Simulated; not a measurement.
The parent structure is YP in the rock salt structure (space group Fm-3m, No. 225; a = 5.6830 Å). Axes: x, y, z lie along the cube axes.

The values are results of r2SCAN/PAW, spin-orbit coupling left out, not measurements.

Base values:

- Volume per atom = 22.94 Å³

Now apply this change: uniaxial stress, 3 GPa tension along z; all other stress components relax to zero.

### Question
What happens to the energy relative to the base and volume per atom?

### Answer
The energy increases by 3.7 meV/atom; the volume per atom rises by 0.283 Å³ (22.94 Å³ → 23.23 Å³).

Without a gap, meshes like the base's 14×14×14 leave anisotropic stresses uncertain by several tenths of a GPa, and small strain energies with them. Load acts through the strain it causes; cell and atoms are relaxed under it. Beyond what the load breaks, stability against distortions was not tested. The final runs are not spin-polarised.
